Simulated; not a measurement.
# Defect calculation: C interstitial in hcp Os

All values below come from PBE, PAW (plane waves to 420 eV). Details: 48-site cell; 4×4×4 shifted k-points; start: void with 6Os nearest; not converged in cell size; the relaxation kept the symmetry of the starting site; flagged in the runs: a host that isn't quite at rest in this cell.

Neighbours after relaxation, in Å: of the C atom: Os 2.03, Os 2.03, Os 2.03, Os 2.03, Os 2.03, Os 2.03.

Formation energies E_f are those of the neutral cell. Chemical conditions: host crystal and elements as references (Δμ(C) = 0.00 eV; C taken from its element, since no compound that bounds it was computed at this level; only phases computed here count, gases as isolated molecules at 0 K). Reference phases: C: graphite.

The name describes the start; the neighbours show where the atoms ended.

| charge | moment (μB) | largest move off a lattice site (Å) | E_f, host crystal and elements as references (eV) |
|---|---|---|---|
| 0 | not spin-polarised | 0.11 | 2.84 |

No other site or start that was run ended lower by more than 0.1 eV.

Flagged in the runs: a host that isn't quite at rest in this cell.
